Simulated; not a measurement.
The (0001) surface of MoP in its 1x1 cell (cut with top plane Mo, bottom plane Mo)

These are PBE (plane waves to 420 eV, PAW) values and carry that method's errors.

Slab: 7 atoms, Mo4P3, 9.6 Å thick at the start (thin: gaps and levels are the slab's own); k 10x10x1, smearing 0.1 eV, dipole-corrected; all atoms relaxed; held to the start's symmetry, so lower structures may exist; no spin, no spin-orbit, no U.

The work function of the top face is 4.13 eV and the energy released by relaxation is 0.38 eV. The cost is roughly 50 core-seconds.
